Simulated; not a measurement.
# Ag under a change: x(Rh) = 0.25, 4 atoms, Pmmm

The parent structure is Ag in the fcc (Cu type) structure (space group Fm-3m, No. 225; a = 4.105 Å).

The other end (x = 1) is Rh in the fcc (Cu type) structure (space group Fm-3m, No. 225): 13.72 Å³/atom, gap zero.

One thing is altered: Rh replaces 25.0 % of the Ag, ordered in a cell of 4 atoms (starting symmetry Pmmm) and fully relaxed.

Level of theory: r2SCAN (plane waves to 500 eV, PAW, scalar-relativistic without spin-orbit coupling). Γ-centred 17×11×8 mesh, Fermi–Dirac width 0.05 eV, for the changed cell.

```tsv
quantity	base	changed	shift
volume per atom	17.30 Å³	16.30 Å³	-1.00 Å³
density	10.36 g/cm³	10.87 g/cm³	+0.51 g/cm³
shortest interatomic distance	2.903 Å	2.766 Å	-0.137 Å
band gap	zero	zero	–
mixing energy (to 0.01 eV only: unlike meshes or grids)	–	+0.18 eV/atom	–
deviation of the volume from the linear (Vegard-type) interpolation	–	-0.6 %	–
```

Final structure:

```
CELL_PARAMETERS angstrom
      2.76617     0.00000     0.00000
      0.00000     4.10186     0.00000
      0.00000     0.00000     5.74477
ATOMIC_POSITIONS crystal
  Ag 0.00000 0.00000 0.00000
  Ag 0.50000 0.50000 0.74277
  Rh 0.00000 0.00000 0.50000
  Ag 0.50000 0.50000 0.25723
```

Each cell is one ordered arrangement of few atoms, which overstates ordering effects compared with a random alloy. No phonon test of stability was made. All final runs are without spin polarisation. Ag3Rh has a high density of states at the Fermi level and may be magnetic at this level.

The program is a first-principles code.
